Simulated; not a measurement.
Starting geometry of a relaxation of a model of amorphous Si₄₈O₉₄, as a machine-learned potential (CHGNet) left it. It is a model cell: composition and starting density were chosen by hand, and all elements were melted together. Formal charges leave 4 electrons over.

```
O47Si24
1.0
   12.84993     0.00000     0.00000
    0.00000    12.84993     0.00000
    0.00000     0.00000    12.84993
Si O
48 94
Direct
  0.58915   0.06665   0.22823
  0.20842   0.71608   0.30769
  0.34455   0.31275   0.92138
  0.35725   0.94655   0.02323
  0.44917   0.87341   0.80265
  0.93280   0.15038   0.16188
  0.91195   0.88007   0.01595
  0.50159   0.28849   0.49261
  0.68490   0.37918   0.37560
  0.86511   0.56645   0.69037
  0.68813   0.56801   0.51827
  0.13788   0.85388   0.59016
  0.26832   0.53162   0.88175
  0.77199   0.18399   0.32825
  0.83616   0.95782   0.40649
  0.55551   0.24756   0.83343
  0.40659   0.16537   0.11048
  0.39849   0.65959   0.72934
  0.04027   0.66945   0.97528
  0.33828   0.49179   0.27336
  0.32511   0.60714   0.08846
  0.36822   0.85018   0.58897
  0.23500   0.52710   0.47984
  0.42262   0.79349   0.19230
  0.68914   0.31399   0.94101
  0.00745   0.03224   0.53510
  0.82285   0.68299   0.90944
  0.05634   0.40342   0.42025
  0.46258   0.49888   0.58863
  0.79235   0.94839   0.18085
  0.70124   0.44325   0.14155
  0.32570   0.24758   0.33058
  0.12894   0.86177   0.01081
  0.48819   0.90176   0.38286
  0.88060   0.56871   0.09867
  0.92383   0.23993   0.92449
  0.99528   0.60471   0.30315
  0.87913   0.16692   0.69412
  0.67202   0.80368   0.49173
  0.64736   0.91928   0.68682
  0.02592   0.66268   0.52455
  0.63636   0.14513   0.63756
  0.52306   0.59507   0.17255
  0.06624   0.79166   0.79824
  0.12669   0.35463   0.83893
  0.99283   0.37566   0.64966
  0.83937   0.87530   0.81393
  0.08485   0.18130   0.34995
  0.11513   0.87126   0.88481
  0.93182   0.75194   0.96764
  0.06048   0.11485   0.45495
  0.14562   0.79349   0.70192
  0.87791   0.94618   0.91357
  0.43791   0.90896   0.49958
  0.02869   0.29261   0.37046
  0.95063   0.95022   0.45672
  0.10365   0.35851   0.71216
  0.18057   0.41565   0.45254
  0.09733   0.97218   0.60113
  0.05715   0.78447   0.52289
  0.39711   0.92595   0.90536
  0.56413   0.35618   0.40572
  0.46907   0.37144   0.58549
  0.87316   0.03900   0.14498
  0.32722   0.37230   0.30334
  0.14182   0.60212   0.52425
  0.68407   0.38355   0.24950
  0.21012   0.20058   0.34891
  0.82716   0.90234   0.29283
  0.81476   0.30448   0.93685
  0.52485   0.12199   0.13333
  0.34360   0.52312   0.54261
  0.75516   0.17738   0.66875
  0.51849   0.00845   0.31917
  0.58895   0.82698   0.39838
  0.61921   0.20411   0.93883
  0.72906   0.48462   0.43119
  0.76262   0.89099   0.48347
  0.80977   0.08209   0.39435
  0.63945   0.55443   0.15327
  0.43158   0.26755   0.84257
  0.95913   0.64790   0.41700
  0.38283   0.91188   0.69978
  0.36522   0.18766   0.22745
  0.90607   0.16301   0.82129
  0.90798   0.62328   0.21145
  0.25237   0.85722   0.53920
  0.76236   0.28295   0.40698
  0.65589   0.15783   0.28433
  0.35210   0.44085   0.91494
  0.02374   0.48326   0.32627
  0.84712   0.61104   0.81010
  0.94701   0.82544   0.76415
  0.38515   0.72601   0.61906
  0.03826   0.13807   0.23681
  0.76293   0.78506   0.86826
  0.95148   0.63471   0.62390
  0.46935   0.55673   0.70219
  0.37735   0.26735   0.03758
  0.52587   0.71988   0.19822
  0.23936   0.90504   0.04563
  0.44896   0.58598   0.06828
  0.75475   0.55613   0.62760
  0.40056   0.23475   0.43384
  0.02463   0.91610   0.06166
  0.84984   0.21731   0.23206
  0.56173   0.55090   0.52718
  0.11816   0.73829   0.04556
  0.62729   0.02095   0.61466
  0.34988   0.06870   0.05076
  0.76790   0.93138   0.72875
  0.92638   0.07136   0.62481
  0.79482   0.62446   0.01770
  0.63077   0.35490   0.83152
  0.44599   0.74520   0.81179
  0.91750   0.45424   0.71429
  0.65523   0.38309   0.04132
  0.02115   0.31780   0.89870
  0.26208   0.61274   0.98111
  0.40236   0.84253   0.30708
  0.45926   0.53174   0.26535
  0.06753   0.67327   0.85151
  0.71144   0.68491   0.47530
  0.95110   0.19037   0.04108
  0.82715   0.45826   0.12470
  0.58313   0.20289   0.53787
  0.56962   0.91082   0.78715
  0.62903   0.81706   0.61189
  0.43335   0.88185   0.10301
  0.56371   0.16903   0.73712
  0.29443   0.60581   0.78182
  0.27799   0.51606   0.16385
  0.93572   0.26570   0.64135
  0.99116   0.56720   0.03028
  0.10121   0.66347   0.26250
  0.67033   0.98140   0.17721
  0.15508   0.47547   0.87010
  0.22701   0.28327   0.87743
  0.27416   0.56898   0.35973
  0.81686   0.85701   0.09476
  0.31988   0.71554   0.16425
  0.99761   0.42336   0.53111
```

The numbers are results of PBE, scalar-relativistic without spin-orbit coupling (plane waves to 420 eV, PAW), not measurements. Sampling: the zone centre alone; Fermi-Dirac width 0.02 eV; no spin polarisation. The cell may change its volume and shape.

Bonds are counted up to Si-Si 2.60 Å, Si-O 1.96 Å, O-O 1.58 Å. Two cations that share two anions don't count as bonded, nor two that share one unless they lie closer than Si-Si 2.38 Å.

Question: What does the relaxation do?

Answer: The energy falls by 25 meV/atom in 30 steps, and the largest force component goes from 0.59 to 0.027 eV/Å. Self-consistency was reached. The volume changes by -0.2 %, to 2118.0 Å³ (the energy change holds a step of up to some meV/atom where a fresh plane-wave basis is taken at the new cell). Stress components of up to 0.0 GPa stay. Mean coordination at one set of cut-offs (Si-Si bonds count for Si too; the rise comes from a new Si-Si bond between Si2 and Si33): Si 3.94 to 3.98, O 2.01 to 2.01. A later run seeded with moments lost them.

Question: Which 12 atoms move most, and how (Å, apart from the cell's own change and a common shift)?

Answer: 
```json
[
 {"atom": "Si2", "dx": "-0.94", "dy": "1.58", "dz": "-0.55"},
 {"atom": "Si33", "dx": "0.12", "dy": "-0.23", "dz": "0.65"},
 {"atom": "O49", "dx": "-0.39", "dy": "-0.05", "dz": "0.54"},
 {"atom": "O135", "dx": "-0.08", "dy": "0.63", "dz": "0.12"},
 {"atom": "O105", "dx": "-0.16", "dy": "-0.36", "dz": "0.48"},
 {"atom": "O52", "dx": "0.07", "dy": "0.49", "dz": "0.34"},
 {"atom": "O101", "dx": "0.19", "dy": "-0.29", "dz": "-0.35"},
 {"atom": "O133", "dx": "-0.42", "dy": "0.13", "dz": "-0.12"},
 {"atom": "O91", "dx": "0.25", "dy": "0.36", "dz": "-0.04"},
 {"atom": "O141", "dx": "0.19", "dy": "-0.04", "dz": "-0.37"},
 {"atom": "O55", "dx": "0.14", "dy": "0.29", "dz": "-0.25"},
 {"atom": "O51", "dx": "-0.14", "dy": "0.37", "dz": "0.10"}
]
```
